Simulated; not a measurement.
A set of related cells and their band gap.

Cell A: C (Pm-3n), 46 atoms in the cell; this is a structure built by hand that this text hasn't matched to a measured one, k-point mesh 5×5×5 on the run's own vectors.
```
CELL_PARAMETERS angstrom
      6.69746     0.00000     0.00000
      0.00000     6.69746     0.00000
      0.00000     0.00000     6.69746
ATOMIC_POSITIONS crystal
  C  0.25000 0.00000 0.50000
  C  0.75000 0.00000 0.50000
  C  0.50000 0.25000 0.00000
  C  0.50000 0.75000 0.00000
  C  0.00000 0.50000 0.25000
  C  0.00000 0.50000 0.75000
  C  0.18449 0.18449 0.18449
  C  0.81551 0.81551 0.18449
  C  0.81551 0.18449 0.81551
  C  0.18449 0.81551 0.81551
  C  0.68449 0.68449 0.31551
  C  0.31551 0.31551 0.31551
  C  0.68449 0.31551 0.68449
  C  0.31551 0.68449 0.68449
  C  0.81551 0.81551 0.81551
  C  0.18449 0.18449 0.81551
  C  0.18449 0.81551 0.18449
  C  0.81551 0.18449 0.18449
  C  0.31551 0.31551 0.68449
  C  0.68449 0.68449 0.68449
  C  0.31551 0.68449 0.31551
  C  0.68449 0.31551 0.31551
  C  0.00000 0.30557 0.11876
  C  0.00000 0.69443 0.11876
  C  0.00000 0.30557 0.88124
  C  0.00000 0.69443 0.88124
  C  0.11876 0.00000 0.30557
  C  0.11876 0.00000 0.69443
  C  0.88124 0.00000 0.30557
  C  0.88124 0.00000 0.69443
  C  0.30557 0.11876 0.00000
  C  0.69443 0.11876 0.00000
  C  0.30557 0.88124 0.00000
  C  0.69443 0.88124 0.00000
  C  0.80557 0.50000 0.38124
  C  0.19443 0.50000 0.38124
  C  0.80557 0.50000 0.61876
  C  0.19443 0.50000 0.61876
  C  0.50000 0.61876 0.19443
  C  0.50000 0.61876 0.80557
  C  0.50000 0.38124 0.19443
  C  0.50000 0.38124 0.80557
  C  0.61876 0.80557 0.50000
  C  0.61876 0.19443 0.50000
  C  0.38124 0.80557 0.50000
  C  0.38124 0.19443 0.50000
```

Cell B: C (empty type-II clathrate framework, not diamond, Fd-3m), 34 atoms in the cell; this is a structure built by hand that this text hasn't matched to a measured one, k-point mesh 6×6×6 on the run's own vectors.
```xyz
34
Lattice="0.0000 4.8201 4.8201 4.8201 0.0000 4.8201 4.8201 4.8201 0.0000" Properties=species:S:1:pos:R:3 pbc="T T T"
C      4.8201     4.8201     4.8201
C      7.2301     7.2301     7.2301
C      5.7017     5.7017     3.9384
C      6.3484     6.3484     8.1118
C      3.9384     3.9384     3.9384
C      6.3484     8.1118     6.3484
C      3.9384     5.7017     5.7017
C      8.1118     8.1118     8.1118
C      5.7017     3.9384     5.7017
C      8.1118     6.3484     6.3484
C      5.3804     4.2597     7.1827
C      4.2597     2.4574     4.2597
C      2.4574     5.3804     5.3804
C      7.7905     6.6697     4.8674
C      9.5928     7.7905     7.7905
C      6.6697     9.5928     6.6697
C      5.3804     5.3804     2.4574
C      4.2597     7.1827     5.3804
C      2.4574     4.2597     4.2597
C      6.6697     7.7905     4.8674
C      4.8674     6.6697     7.7905
C      7.7905     4.8674     6.6697
C      4.2597     5.3804     7.1827
C      5.3804     7.1827     4.2597
C      7.1827     4.2597     5.3804
C      6.6697     6.6697     9.5928
C      4.8674     7.7905     6.6697
C      7.7905     9.5928     7.7905
C      4.2597     4.2597     2.4574
C      5.3804     2.4574     5.3804
C      7.1827     5.3804     4.2597
C      7.7905     7.7905     9.5928
C      9.5928     6.6697     6.6697
C      6.6697     4.8674     7.7905
```

All numbers come from an electronic-structure code, plane waves with PAW, the program's default PAW set, cutoff 420 eV, 500 eV for r2SCAN. The structures are at rest with PBE; other levels are single points on them. HSE06 runs on coarser k-point meshes, which give the PBE gaps of the finer ones within 0.03 eV. Neutral cells; Fermi-Dirac smearing of at most 0.05 eV in the solids, energies taken to zero width. The lattices are those relaxed with PBE, so at other levels the solids can be strained, which adds to the spread. Larger cells are relaxed from a start prepared with the learned potential CHGNet, on a coarser mesh till forces fall under 0.03 eV/Å, which some starts already meet. No structure search was made; lower ones may exist. A dispersion term ran beside these levels; it doesn't touch the electrons. Gaps are highest filled to lowest empty Kohn-Sham level on the run's k-point mesh, states of defects and surfaces included; edges off the mesh make the true gap smaller, and under 0.08 eV counts as none.

Question: What does PBE give for the band gap of each cell (eV)?

Answer: 
```json
[
 {"cell": "A", "PBE": "3.91"},
 {"cell": "B", "PBE": "3.76"}
]
```

With PBE the value of A exceeds that of B by 0.15 eV.

Question: And at the other levels?

Answer: 
```csv
system,r2SCAN,HSE06
A,4.12,5.12
B,3.97,4.99
```

With r2SCAN the value of A exceeds that of B by 0.15 eV. With HSE06 the value of A exceeds that of B by 0.13 eV.
